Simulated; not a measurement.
Starting geometry of a relaxation of a model of amorphous In9Ga9Zn9O33N2, as a machine-learned potential (CHGNet) left it. It is a model cell: composition and starting density were chosen by hand, and all elements were melted together. Its two N atoms are bonded to each other across the cell boundary: an N-N pair, not the separate nitride ions that one would expect of N on oxygen's places.

```xyz
62
Lattice="9.1996 0.0000 0.0000 0.0000 9.1996 0.0000 0.0000 0.0000 9.1996" Properties=species:S:1:pos:R:3 pbc="T T T"
In     3.2532     8.8748     5.1347
In     4.1691     2.5655     6.4210
In     3.2118     5.8136     7.8605
In     3.9567     8.3195     1.8879
In     0.4537     4.1867     4.2841
In     8.9880     7.6264     6.4015
In     2.9702     2.4224     3.0442
In     5.8565     5.0528     2.3162
In     7.5687     0.7399     8.9848
Ga     0.8713     7.5734     0.1116
Ga     0.7440     7.3001     3.2841
Ga     9.1383     0.8851     2.4289
Ga     3.6358     5.7661     4.1849
Ga     5.6318     6.4267     6.1558
Ga     6.4085     4.1118     8.0143
Ga     6.7664     6.8468     0.1234
Ga     4.6429     2.0123     0.4785
Ga     0.1984     4.3594     7.5721
Zn     4.2561     8.6237     8.1997
Zn     2.3321     5.1556     1.5283
Zn     0.8098     1.4255     6.2404
Zn     8.3566     3.5494     1.4820
Zn     6.0299     1.6383     3.1951
Zn     6.5329     0.5910     6.0271
Zn     1.6255     1.8876     0.0780
Zn     6.7649     8.0100     3.5996
Zn     6.8886     3.9798     5.0128
O      0.9814     6.0940     7.7861
O      0.8012     2.4600     2.8880
O      6.9625     4.9417     0.3835
O      7.6816     4.6768     6.7672
O      2.3290     8.2546     3.3338
O      5.5073     5.4155     4.4620
O      8.6525     8.6574     3.4639
O      4.9474     3.0196     2.1672
O      4.9449     4.6149     6.9230
O      5.9563     2.2930     5.1045
O      0.4155     6.2686     4.7773
O      6.1063     2.3645     8.4509
O      0.1224     3.2151     9.0343
O      1.5047     8.8407     6.3964
O      7.7665     4.3064     3.2126
O      6.5150     7.0544     1.9253
O      0.7645     6.4236     1.6211
O      5.3941     6.9121     8.0300
O      3.6886     6.7728     5.7878
O      3.9431     6.1629     2.3378
O      8.2186     0.7319     6.9513
O      3.0921     1.1438     1.3701
O      2.8057     1.7805     5.0010
O      6.9007     7.6972     5.6151
O      0.8988     3.3530     6.1731
O      8.2206     7.7178     8.5962
O      5.4180     0.1771     0.4601
O      5.0668     9.0968     3.5871
O      2.4587     4.4619     3.5960
O      0.4761     0.2713     0.6786
O      7.5186     1.6443     1.8109
O      2.8119     7.6514     9.1569
O      4.6438     0.4214     6.6250
N      3.2200     2.9178     8.5490
N      3.1765     4.1452     0.0188
```

Method: PBE, scalar-relativistic without spin-orbit coupling (plane waves to 420 eV, PAW). Sampling: the zone centre alone; Fermi-Dirac width 0.02 eV; no spin polarisation. The cell may change its volume and shape.

Neighbours within In-In 3.12 Å, In-Ga 2.90 Å, In-Zn 2.90 Å, In-O 2.78 Å, In-N 2.56 Å, Ga-Ga 2.68 Å, Ga-Zn 2.68 Å, Ga-O 2.44 Å, Ga-N 2.32 Å, Zn-Zn 2.68 Å, Zn-O 2.50 Å, Zn-N 2.32 Å, O-O 1.58 Å, O-N 1.64 Å, N-N 1.70 Å count as bonded. Two cations that share two anions don't count as bonded, nor two that share one unless they lie closer than In-In 3.04 Å, In-Ga 2.82 Å, In-Zn 2.82 Å, Ga-Ga 2.61 Å, Ga-Zn 2.61 Å, Zn-Zn 2.61 Å.

What does the relaxation do?

The energy falls by 30 meV/atom in 26 steps, and the largest force component goes from 1.98 to 0.028 eV/Å. Self-consistency was reached. The volume changes by +5.3 %, to 820.1 Å³ (the energy change holds a step of up to some meV/atom where a fresh plane-wave basis is taken at the new cell). Stress components of up to 0.0 GPa stay. Mean coordination at one set of cut-offs (metal atoms count anions alone where O, N, F or Cl are present): In 5.67 to 5.44, Ga 4.33 to 4.56, Zn 4.11 to 4.00, O 3.70 to 3.64, N 3.50 to 4.00.

How do the atoms move (Å, apart from the cell's own change and a common shift)?


```
atom     dx     dy     dz
----  -----  -----  -----
Ga15  -1.09   0.40   0.66
O52   -1.03  -0.32  -0.55
O28   -0.01  -0.70  -0.87
O32    0.51  -0.43   0.50
O55    0.80   0.11   0.14
Zn21  -0.73  -0.25  -0.18
In4    0.64   0.12   0.43
O49    0.24  -0.24   0.65
O59   -0.15  -0.07  -0.69
Ga18  -0.50  -0.28  -0.40
In1   -0.32  -0.03   0.56
O53    0.48  -0.42  -0.06
Zn26   0.62  -0.05   0.04
In6   -0.12  -0.59  -0.05
In9   -0.35   0.48  -0.10
O41   -0.55  -0.11  -0.18
O44    0.51   0.29  -0.01
O48   -0.56  -0.01   0.08
O34    0.49   0.25  -0.09
O38   -0.30   0.05  -0.44
O40   -0.40  -0.11  -0.29
O31   -0.20   0.41  -0.22
O39   -0.40   0.27   0.15
In3   -0.34  -0.14  -0.33
Zn24  -0.29  -0.27  -0.25
O29    0.22   0.21  -0.35
Zn19   0.25  -0.33   0.17
Zn25  -0.21   0.35  -0.13
O45    0.31  -0.22   0.18
Zn20   0.37   0.19   0.00
Ga16   0.40  -0.06   0.06
Ga11   0.35   0.17  -0.01
Ga17  -0.25  -0.07   0.27
Ga10   0.21   0.30   0.03
In2    0.13  -0.12   0.31
Ga12   0.16   0.19  -0.25
O43    0.33   0.11   0.02
In7    0.09   0.08   0.32
O47    0.30   0.17  -0.05
O57    0.20   0.21  -0.17
N62    0.23   0.22  -0.03
In5    0.00   0.08  -0.31
Zn23   0.16   0.26   0.04
Ga13   0.04   0.30   0.01
Zn22  -0.22   0.06  -0.20
O50    0.04   0.02   0.30
Ga14   0.16  -0.23   0.08
N61   -0.07   0.00   0.28
O60   -0.12  -0.12   0.22
In8    0.15   0.11   0.20
O42   -0.08  -0.25  -0.03
O46    0.13   0.03   0.17
O56    0.08   0.19   0.02
Zn27   0.04  -0.14   0.15
O30   -0.13  -0.04   0.13
O36   -0.16  -0.05  -0.03
O58    0.10   0.03  -0.11
O35   -0.01   0.07   0.11
O51    0.07  -0.10  -0.03
O37   -0.08  -0.02   0.08
O33   -0.07   0.01   0.02
O54   -0.05   0.04   0.03
```
